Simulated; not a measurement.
**TiSi2: element substitutions**

Consider TiSi$_{2}$ (space group Fddd, No. 70; a = 4.760 Å, b = 8.180 Å, c = 8.500 Å).

Each row replaces one element on all its sites; cell and atoms are relaxed.

The values are results of an electronic-structure code, PBEsol, PAW, cutoff 420 eV, no spin-orbit coupling, not measurements.

Candidates:
(a) Ti → Ca
(b) Si → C
(c) Si → Ru

For the base:

The shortest interatomic distance comes out as 2.517 Å.

Task: Order them by shortest interatomic distance, lowest first.

Result: (b) Si → C (1.510 Å), (a) Ti → Ca (2.322 Å), (c) Si → Ru (2.539 Å)

Whether these cells are dynamically stable was not tested. As relaxed here, CaSi2, TiC2 and TiRu2 are hypothetical phases, not in the database extracts checked. The final runs are not spin-polarised. TiC2 changed shape or symmetry markedly on relaxing and may have left the parent's structure type.
